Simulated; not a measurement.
We look at the energy of configuration A over configuration B. The value is E(A) − E(B).

Cell A: a slab of composition Al48H2, 50 atoms, rectangular cell of 8.10 × 8.59 Å (69.6 Å²), symmetry Pmm2, 11.4 Å thick under 16 Å of vacuum, in-plane vectors held at the given values, so it may be strained; planes from bottom to top: Al6 × 8 | H2, its two faces unlike (dipole correction applied); a model cell; spin state with PBE: run without spin, k-point mesh 5×4×1.
```xyz
50
Lattice="8.1000 0.0000 0.0000 0.0000 8.5913 0.0000 0.0000 0.0000 27.2232" Properties=species:S:1:pos:R:3 pbc="T T T"
Al     2.0382     1.4298     8.1428
Al     6.0618     1.4298     8.1428
Al     2.0382     4.2978     8.1428
Al     6.0618     4.2978     8.1428
Al     2.0276     7.1595     8.1430
Al     6.0724     7.1595     8.1430
Al     0.0000     0.0048     9.4279
Al     4.0500    -0.0012     9.4489
Al     0.0000     2.8638     9.4168
Al     4.0500     2.8638     9.4477
Al     0.0000     5.7228     9.4279
Al     4.0500     5.7288     9.4489
Al     2.0209     1.4323    10.9029
Al     6.0791     1.4323    10.9029
Al     2.0209     4.2953    10.9029
Al     6.0791     4.2953    10.9029
Al     2.0234     7.1595    10.8994
Al     6.0766     7.1595    10.8994
Al     0.0000    -0.0044    12.2786
Al     4.0500    -0.0024    12.2690
Al     0.0000     2.8638    12.2636
Al     4.0500     2.8638    12.2661
Al     0.0000     5.7319    12.2786
Al     4.0500     5.7300    12.2690
Al     2.0493     1.4191    13.7226
Al     6.0507     1.4191    13.7226
Al     2.0493     4.3084    13.7226
Al     6.0507     4.3084    13.7226
Al     2.0515     7.1595    13.7390
Al     6.0485     7.1595    13.7390
Al     0.0000     0.0037    15.0799
Al     4.0500    -0.0100    15.1282
Al     0.0000     2.8638    15.0210
Al     4.0500     2.8638    15.1050
Al     0.0000     5.7238    15.0799
Al     4.0500     5.7376    15.1282
Al     2.0295     1.4348    16.5492
Al     6.0705     1.4348    16.5492
Al     2.0295     4.2927    16.5492
Al     6.0705     4.2927    16.5492
Al     1.9874     7.1595    16.5945
Al     6.1126     7.1595    16.5945
Al     0.0000     0.0827    17.9172
Al     4.0500    -0.0034    17.8710
Al     0.0000     2.8638    17.7233
Al     4.0500     2.8638    17.8704
Al     0.0000     5.6449    17.9172
Al     4.0500     5.7309    17.8710
H      0.0000     5.7683    19.5135
H      0.0000     8.5506    19.5135
```

Cell B: a slab of composition Al48H2, 50 atoms, rectangular cell of 8.10 × 8.59 Å (69.6 Å²), symmetry Pmm2, 12.9 Å thick under 17 Å of vacuum, in-plane vectors held at the given values, so it may be strained; planes from bottom to top: Al6 × 8 | H2; a model cell; spin state with PBE: run without spin, k-point mesh 5×4×1.
```
CELL_PARAMETERS angstrom
      8.10000     0.00000     0.00000
      0.00000     8.59135     0.00000
      0.00000     0.00000    29.52324
ATOMIC_POSITIONS crystal
  Al 0.25000 0.16674 0.27613
  Al 0.75000 0.16669 0.27616
  Al 0.25000 0.49993 0.27613
  Al 0.75000 0.49998 0.27616
  Al 0.25000 0.83333 0.27614
  Al 0.75000 0.83333 0.27613
  Al 0.00000 0.00000 0.32051
  Al 0.50000 0.00000 0.32051
  Al 0.00002 0.33333 0.32052
  Al 0.49998 0.33333 0.32052
  Al 0.00000 0.66667 0.32051
  Al 0.50000 0.66667 0.32051
  Al 0.25000 0.16667 0.36991
  Al 0.75000 0.16667 0.36993
  Al 0.25000 0.49999 0.36991
  Al 0.75000 0.50000 0.36993
  Al 0.25000 0.83333 0.36993
  Al 0.75000 0.83333 0.36990
  Al 0.99996 0.99999 0.41665
  Al 0.50004 0.99999 0.41665
  Al 0.00003 0.33333 0.41665
  Al 0.49997 0.33333 0.41665
  Al 0.99996 0.66667 0.41665
  Al 0.50004 0.66667 0.41665
  Al 0.25000 0.16668 0.46603
  Al 0.75000 0.16666 0.46605
  Al 0.25000 0.49999 0.46603
  Al 0.75000 0.50001 0.46605
  Al 0.25000 0.83333 0.46604
  Al 0.75000 0.83333 0.46604
  Al 0.00004 0.00001 0.51279
  Al 0.49996 0.00001 0.51279
  Al 0.99999 0.33333 0.51277
  Al 0.50001 0.33333 0.51277
  Al 0.00004 0.66665 0.51279
  Al 0.49996 0.66665 0.51279
  Al 0.25000 0.16664 0.56219
  Al 0.75000 0.16666 0.56218
  Al 0.25000 0.50002 0.56219
  Al 0.75000 0.50000 0.56218
  Al 0.25000 0.83333 0.56224
  Al 0.75000 0.83333 0.56217
  Al 0.99998 0.00001 0.60654
  Al 0.50002 0.00001 0.60654
  Al 0.00001 0.33333 0.60656
  Al 0.49999 0.33333 0.60656
  Al 0.99998 0.66666 0.60654
  Al 0.50002 0.66666 0.60654
  H  0.25000 0.78959 0.71407
  H  0.25000 0.87708 0.71407
```

Plane-wave PAW calculations with the program, its PAW set soft_1, cutoff 420 eV, 500 eV for r2SCAN. The structures are at rest with PBE+D3(BJ), within the held lattices; other levels are single points on them. Neutral cells; Fermi-Dirac smearing of at most 0.10 eV in the solids, energies taken to zero width. The lattices are those relaxed with PBE+D3(BJ) or held as stated, so at other levels the solids can be strained, which adds to the spread. Larger cells are relaxed from a start prepared with the learned potential CHGNet, on a coarser mesh till forces fall under 0.03 eV/Å, which some starts already meet. A dispersion term (D3(BJ), or D4 for r2SCAN) was computed beside these levels and is taken off wherever the name lacks it. Static lattices, no vibrational contributions. No structure search was made; lower ones may exist. No correction for cell size. Cell A has symmetry Pmm2 and got no random move, so less symmetric positions, which may lie lower, weren't tried. Cell B has symmetry Pmm2 and got no random move, so less symmetric positions, which may lie lower, weren't tried.

What value does PBE+D3(BJ) give?

0.01 eV for A less B, too close to call.

How does the value move with the functional?


| Level | value (eV) | less PBE+D3(BJ) |
|---|---|---|
| PBE | 0.11 | 0.10 |
| r2SCAN | -0.04 | -0.05 |
| r2SCAN+D4 | -0.07 | -0.08 |

The levels span 0.18 eV, from r2SCAN+D4 (-0.07) to PBE (0.11). They disagree on the sign.
